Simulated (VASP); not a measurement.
# Hf: energy against strain

Hf (hcp, P6_3/mmc, 22.241 Å³/atom and stress up to 0.25 GPa in the relaxed cell, c along z) under an equal strain ε along x and y, with z held. r2SCAN in VASP (plane waves, PAW), 480 eV, 18×18×10 Γ-centred mesh, Methfessel-Paxton smearing 0.10 eV; ions are relaxed, or left where forces stay under 0.02 eV/Å, within the symmetry of each cell.

Here s stands for strain and y for E less E0.

| strain (%) | E less E0 (meV/atom) |
|---|---|
| -3.00 | ? |
| -1.50 | 9.12 |
| -1.00 | 4.14 |
| -0.50 | 1.11 |
| 0.00 | 0.00 |
| 0.50 | 0.76 |
| 1.00 | 3.34 |
| 1.50 | 7.70 |

**Question.** Using a parabola, estimate the missing y at s = -3.00 from the other rows, showing the fit.

**Answer.** Least squares gives y = 0.001 - 0.4436·s + 3.7376·s². Residuals (row less fit): 0.044, -0.042, -0.047, -0.001, 0.046, 0.045, -0.045; standard error 0.055 (degrees of freedom: 4). Twice the quadratic coefficient over the volume, 2 × 3.7376 meV × 10⁴ × 0.1602 / 22.241 Å³, is the elastic constants 2(C11 + C12) = about 540 GPa. At the withheld row, y = 0.001 - 0.4436 × (-3.0) + 3.7376 × (-3.0)² = 34.970 meV/atom. The calculation gives 36.35 meV/atom, 1.380 meV/atom above the prediction (3.8 % of the range of y in the table). The row lies outside the fitted rows, so this is an extrapolation. From the scatter of the fitted rows alone, a prediction at this place has a standard error of 0.211 meV/atom, so the miss is 6.5 times that.

A polynomial of degree 3 through the 12 other runs of the series gives 36.32 there, so most of the miss is curvature that the fit leaves out. In a metal these values are sensitive to mesh and smearing; energies are taken to zero smearing, stresses follow the free energy. Rows are the converged runs of the series near zero and its far end, less any whose ions stayed unrelaxed beside relaxed ones; series whose fitted rows scatter by over a few per cent of the range, as at a crossing or softening among them, aren't shown in this form. Most that stay on the fit to the last digits aren't either.
